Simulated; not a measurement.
Subject: the excess energy of the Ag3Si12H slab over the listed reservoirs, divided by twice its in-plane area. The slab carries a hypothetical Ag–Si film on silicon, so the value holds the film's formation energy and its buried interface with silicon as well as the two outer faces; it is not a pure surface energy. Reaction: 3 Ag (fcc) + 12 Si (diamond) + 1/2 H2 (gas) → cell A.

Cell A: a slab of composition Ag3Si12H built on Si (diamond, Fd-3m) (111), with 7 atoms on that crystal's sites, 16 atoms, hexagonal cell of 3.87 Å (13.0 Å²), symmetry P1 within 0.02 Å, 22.5 Å thick under 12 Å of vacuum, in-plane vectors held at the crystal's; planes from bottom to top: H | Si × 7 | Ag | Si × 2 | Ag | Si × 2 | Ag | Si, its two faces unlike (dipole correction applied); foreign atoms: H bound to 1 Si at 1.50 Å; Ag bound to 6 Si at 2.52–2.94 Å; Ag bound to 6 Si at 2.61–2.85 Å; Ag bound to 6 Si at 2.57–2.83 Å; spin state with PBE: run without spin, k-point mesh 14×14×1.
```yaml
crystal:
  lattice:
    - [3.86767, 0.00000, 0.00000]
    - [-1.93383, 3.34950, 0.00000]
    - [0.00000, 0.00000, 34.83955]
  atoms:
    - { symbol: Si, position: [0.07231, 0.92008, 0.24036] }
    - { symbol: Si, position: [0.73898, 0.25339, 0.26222] }
    - { symbol: Si, position: [0.73905, 0.25355, 0.33010] }
    - { symbol: Si, position: [0.40574, 0.58687, 0.35273] }
    - { symbol: Si, position: [0.40590, 0.58627, 0.42080] }
    - { symbol: Si, position: [0.07270, 0.91954, 0.44360] }
    - { symbol: H, position: [0.07250, 0.92033, 0.19717] }
    - { symbol: Ag, position: [0.74401, 0.25382, 0.54483] }
    - { symbol: Ag, position: [0.67972, 0.64372, 0.67646] }
    - { symbol: Ag, position: [0.16216, 0.08539, 0.80689] }
    - { symbol: Si, position: [0.07881, 0.92179, 0.51112] }
    - { symbol: Si, position: [0.49782, 0.59306, 0.59940] }
    - { symbol: Si, position: [0.84023, 0.25921, 0.62392] }
    - { symbol: Si, position: [0.21210, 0.06497, 0.72848] }
    - { symbol: Si, position: [0.53754, 0.73364, 0.75523] }
    - { symbol: Si, position: [0.82376, 0.42104, 0.84407] }
```

Reference: Ag (fcc, Fm-3m), 1 atom in the cell, k-point mesh 26×26×26 on the run's own vectors. Conventional cell: a = 4.149 Å, b = 4.149 Å, c = 4.149 Å, α = 90.00°, β = 90.00°, γ = 90.00°.

Reference: Si (diamond, Fd-3m), 2 atoms in the cell, the relaxed perfect crystal repeated, atoms not moved again, k-point mesh 14×14×14 on the run's own vectors.

Reference: an isolated H2 molecule (singlet) in a box of 11 × 11 × 13 Å.

All numbers come from an electronic-structure code, plane waves with PAW, its PAW set soft_1, cutoff 420 eV, 500 eV for r2SCAN. The structures are at rest with PBE, within the held lattices; other levels are single points on them. Neutral cells; Fermi-Dirac smearing of at most 0.10 eV in the solids, energies taken to zero width. The lattices are those relaxed with PBE or held as stated, so at other levels the solids can be strained, which adds to the spread. A dispersion term (D3(BJ), or D4 for r2SCAN) was computed beside these levels and is taken off wherever the name lacks it. Space groups of crystals are read within 0.01 Å. Nuclei at rest; no vibrational terms. No structure search was made; lower ones may exist. No correction for cell size.

### Question
What is the computed value (PBE)?

### Answer
2.78 J/m², for 3 Ag (fcc) + 12 Si (diamond) + 1/2 H2 (gas) → cell A.

### Question
What do the other levels give, and how wide is the spread?

### Answer
| Level | value (J/m²) | less PBE |
|---|---|---|
| r2SCAN | 3.28 | 0.50 |

The levels shown span 0.50 J/m², from PBE (2.78) to r2SCAN (3.28).
